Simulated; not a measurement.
Output of an unnamed-code run (abridged):

```
WARN the atoms were moved onto the symmetric positions of the space group found under crystal.symmetry.tolerance 1.0e-5 (fractional …
WARN basis.ecutwfc = 420 eV, the default
WARN dft: RAYON_NUM_THREADS=1 ignored (pool sized by the plan → 1); use --threads N
Pseudopotentials: kind: paw
Pseudopotential: Mg, paw, valence charge 10
Pseudopotential: B, paw, valence charge 3
Crystal: 15 atoms, lattice volume = 361.283 Å³
Basis set: ecut = 420 eV, 7101 PW (Γ), exchange–correlation on 72×64×250 points (8 copies of the dense FFT grid, shifted against one another)
Bands: 55, of which v1, the nominal top of the filled ones, is band 40 counted from 1 (39 counted from 0)
Symmetry: 2 space group operations
Space group: Cm (ITA 8), of the structure as read, at distance tolerance 7.1e-5 Å
k-points: 9 of 25 (time reversal used)
Initial density: superposition of atomic densities (neutral atoms: chi_scale 0, normalization atom)
Initial wavefunctions: pseudopotential atomic-orbital guess
Eigensolver: davidson
Functional: x = pbe(κ = 0.804, μ = 0.2195149727645171), c = pbe(β = 0.06672455060314922)
SCF iter   1: F=—  HF=-11184.001749 eV  |F-HF|=—  |Δ(HF+E_count)|=         —  Δρ=5.87e-2  dr2=4.07e1  ethr=3.10e-3  ⟨swp⟩=8.2  Hψ=2418  notcnv=0  defer=20
all-band conjugate gradients solve this SCF's bands
preconditioner: auto → LDOS
SCF iter   2: F=—  HF=-11174.204286 eV  |F-HF|=—  |Δ(HF+E_count)|=    9.80e0  Δρ=2.84e-2  dr2=7.17e0  ethr=3.10e-3  ⟨swp⟩=4.0  Hψ=1201  notcnv=0  defer=76
SCF iter   3: F=—  HF=-11173.352794 eV  |F-HF|=—  |Δ(HF+E_count)|=   8.51e-1  Δρ=8.47e-3  dr2=1.23e0  ethr=3.10e-3  ⟨swp⟩=3.3  Hψ=841  notcnv=0  defer=74
SCF iter   4: F=—  HF=-11173.188552 eV  |F-HF|=—  |Δ(HF+E_count)|=   1.64e-1  Δρ=2.71e-3  dr2=8.08e-2  ethr=1.54e-3  ⟨swp⟩=2.0  Hψ=576  notcnv=0  defer=74
SCF iter   5: F=—  HF=-11173.173075 eV  |F-HF|=—  |Δ(HF+E_count)|=   1.55e-2  Δρ=1.16e-3  dr2=8.67e-3  ethr=1.01e-4  ⟨swp⟩=2.0  Hψ=650  notcnv=0  defer=74
SCF iter   6: F=—  HF=-11173.172684 eV  |F-HF|=—  |Δ(HF+E_count)|=   3.92e-4  Δρ=6.23e-4  dr2=4.53e-3  ethr=1.08e-5  ⟨swp⟩=2.0  Hψ=583  notcnv=0  defer=74
SCF iter   7: F=—  HF=-11173.172591 eV  |F-HF|=—  |Δ(HF+E_count)|=   9.20e-5  Δρ=2.97e-4  dr2=9.72e-4  ethr=5.66e-6  ⟨swp⟩=2.0  Hψ=540  notcnv=0  defer=74
SCF iter   8: F=—  HF=-11173.172520 eV  |F-HF|=—  |Δ(HF+E_count)|=   7.18e-5  Δρ=1.05e-4  dr2=1.08e-4  ethr=1.21e-6  ⟨swp⟩=2.0  Hψ=569  notcnv=0  defer=74
SCF iter   9: F=—  HF=-11173.172524 eV  |F-HF|=—  |Δ(HF+E_count)|=   4.54e-6  Δρ=3.32e-5  dr2=5.36e-6  ethr=1.35e-7  ⟨swp⟩=2.0  Hψ=582  notcnv=0  defer=74
SCF iter  10: F=—  HF=-11173.172405 eV  |F-HF|=—  |Δ(HF+E_count)|=   1.20e-4  Δρ=1.15e-5  dr2=1.08e-6  ethr=6.70e-9  ⟨swp⟩=2.6  Hψ=771  notcnv=0  defer=74
SCF iter  11: F=-11173.172405 eV  HF=-11173.172405 eV  |F-HF|=1.77e-8  |Δ(HF+E_count)|=   2.82e-7  Δρ=3.72e-6  dr2=6.30e-8  ethr=1.25e-10  ⟨swp⟩=22.0  Hψ=3734  notcnv=0
SCF 1 converged in 11 iterations: F = -11173.172405 eV  dr2 = 6.30e-8
SCF converged after 11 iterations
Free energy (F): -11173.172405 eV
Harris-Foulkes:  -11173.172405 eV  (|F-HF|=1.77e-8)
Internal energy: -11173.146074 eV  (E = F + TS)
E sigma→0 (E₀):  -11173.159240 eV
Entropy (-TS):   -0.026331 eV (-1.755 meV/atom)
Fermi energy:    1.132606 eV
--- Per-component energies (eV) ---
  E_band       = -2111.657841
  E_kinetic    = 828.519895
  E_local      = -41898.808335  (includes V_loc(G=0)·N_el)
  E_nonlocal   = 1059.358025
  E_hartree    = 19343.772659
  E_xc         = -455.759663
  E_vxc        = -550.464097  (∫ρ·V_xc dr)
  E_paw        = -2283.813077  (= ΣΔE_a)
  E_vpaw       = -237.820063  (= ΣTr[D̂ρ^β])
  E_aug_tail   = -0.000694  (compensation charges beyond the density's cutoff)
  E_ewald      = 12233.585117
  E_smearing   = -0.026331  (= −TS)
  E_closure    = 0.000000  (closes the sum)
  Σ components = -11173.172405   (vs F -11173.172405, Δ=0.00e0)
--- Forces (eV/Å), atoms counted from 1 ---
  atom   1  Mg     0.00000000     0.07435775    -0.80982655
  atom   2  Mg     0.00000000     0.11314652    -0.24726435
  atom   3  Mg     0.00000000     0.07231054     0.06637425
  atom   4  Mg     0.00000000     0.08595435     0.72758064
  atom   5  Mg     0.00000000    -0.39105526     0.21235280
  atom   6  B      2.42419365    -0.70128028     1.23475396
  atom   7  B     -2.42419365    -0.70128028     1.23475396
  atom   8  B     -0.18326651     0.47347643    -0.91218782
  atom   9  B      0.18326651     0.47347643    -0.91218782
  atom  10  B      0.32774737    -0.01443947     0.03675232
  atom  11  B     -0.32774737    -0.01443947     0.03675232
  atom  12  B      0.16119628    -0.05928419     0.26070421
  atom  13  B     -0.16119628    -0.05928419     0.26070421
  atom  14  B      1.77351637     0.32423708    -0.59468046
  atom  15  B     -1.77351637     0.32423708    -0.59468046
  max |Σ_I F_I| component: 1.33e-4 eV/Å
--- Stress (GPa, compression-positive) ---
       -0.199373       0.000000       0.000000
        0.000000       1.098824       1.280164
        0.000000       1.280164      -1.244697
  P = ⅓ Tr σ = -0.1151 GPa (-1.151 kbar)
  The stress holds the Pulay correction. Without it, at fixed plane waves, as pw.x and ABINIT print it: P = -0.1627 GPa
--- Band table (eV; the first three rows and the last of 9) ---
  k-point 0: bands = ["-74.6336", "-74.0578", "-74.0230", "-73.9515", "-73.9464", "-41.4407", "-41.3833", "-41.3404", "-40.8361", "-40.8266", "-40.7951", "-40.7918", "-40.7888", "-40.7641", "-40.7292", "-40.7280", "-40.7153", "-40.7038", "-40.6812", [...]
  k-point 1: bands = ["-74.6336", "-74.0578", "-74.0230", "-73.9515", "-73.9464", "-41.4407", "-41.3834", "-41.3405", "-40.8362", "-40.8267", "-40.7954", "-40.7918", "-40.7888", "-40.7641", "-40.7292", "-40.7279", "-40.7153", "-40.7038", "-40.6812", [...]
  k-point 2: bands = ["-74.6336", "-74.0578", "-74.0230", "-73.9515", "-73.9464", "-41.4407", "-41.3834", "-41.3406", "-40.8365", "-40.8267", "-40.7959", "-40.7918", "-40.7888", "-40.7640", "-40.7292", "-40.7279", "-40.7153", "-40.7038", "-40.6813", [...]
  k-point 8: bands = ["-74.6336", "-74.0578", "-74.0231", "-73.9515", "-73.9464", "-41.4408", "-41.3833", "-41.3406", "-40.8341", "-40.8289", "-40.7956", "-40.7925", "-40.7877", "-40.7641", "-40.7284", "-40.7278", "-40.7161", "-40.7046", "-40.6812", [...]
```

The structure:

```xyz
15
Lattice="5.2200 0.0000 0.0000 2.6100 3.7781 0.0000 0.0000 0.0000 18.3194" Properties=species:S:1:pos:R:3 pbc="T T T"
Mg     2.3677     0.1382     6.7022
Mg     2.3677     3.3152     8.1065
Mg     4.9777     2.7142     9.5108
Mg     2.3677     2.1132    10.9151
Mg     4.9777     1.5122    12.3194
B      6.7177     2.3277     6.0000
B      3.2377     2.3277     6.0000
B      4.1077     1.7267     7.4043
B      5.8477     1.7267     7.4043
B      1.4977     1.1257     8.8086
B      3.2377     1.1257     8.8086
B      4.1077     0.5247    10.2129
B      0.6277     0.5247    10.2129
B      4.1077     3.7017    11.6172
B      5.8477     3.7017    11.6172
```

Q: Write an input that gives this output.

A: Other spellings and defaults could give the same log, and not every line can be read from it. The input that was run (DFT, PBE, plane waves, PAW files):

Unnamed-code input:
```yaml
# MgB2
crystal:
  lattice:
    - [5.219978, 0.000000, 0.000000]
    - [2.609989, 3.778054, 0.000000]
    - [0.000000, 0.000000, 18.319400]
  atoms:
    - { symbol: Mg, position_ang: [2.367685, 0.138182, 6.702207] }
    - { symbol: Mg, position_ang: [2.367688, 3.315220, 8.106499] }
    - { symbol: Mg, position_ang: [4.977672, 2.714199, 9.510791] }
    - { symbol: Mg, position_ang: [2.367685, 2.113183, 10.915102] }
    - { symbol: Mg, position_ang: [4.977674, 1.512162, 12.319393] }
    - { symbol: B, position_ang: [6.717668, 2.327720, 6.000007] }
    - { symbol: B, position_ang: [3.237681, 2.327720, 6.000007] }
    - { symbol: B, position_ang: [4.107679, 1.726699, 7.404298] }
    - { symbol: B, position_ang: [5.847670, 1.726699, 7.404298] }
    - { symbol: B, position_ang: [1.497687, 1.125683, 8.808609] }
    - { symbol: B, position_ang: [3.237684, 1.125683, 8.808609] }
    - { symbol: B, position_ang: [4.107676, 0.524662, 10.212901] }
    - { symbol: B, position_ang: [0.627689, 0.524662, 10.212901] }
    - { symbol: B, position_ang: [4.107679, 3.701700, 11.617193] }
    - { symbol: B, position_ang: [5.847670, 3.701700, 11.617193] }
kpoints:
  mp_grid: { grid: [5, 5, 1] }
hamiltonian:
  xc: pbe
  pseudopotentials: { paw: { folder: ./paw }, kind: paw }
scf:
  occupations: { method: gaussian, width: 0.1 }
output:
  forces: true
  eigenvalues: true
  stress: true
```

The starting cell comes from a database of computed structures (which also holds hypothetical and non-ambient phases and stackings), without a prior relaxation at this level. The slab is cut from that crystal, and its faces are unrelaxed. Its lattice was rescaled in the plane by a random factor within 2.5 % of one. Spin polarisation is off, though cut faces can carry moments; the slab shows no gap. The two faces of this cut differ, and no dipole correction was used. Forces in this geometry exceed 1 eV/Å.

The unnamed code is an electronic-structure program.
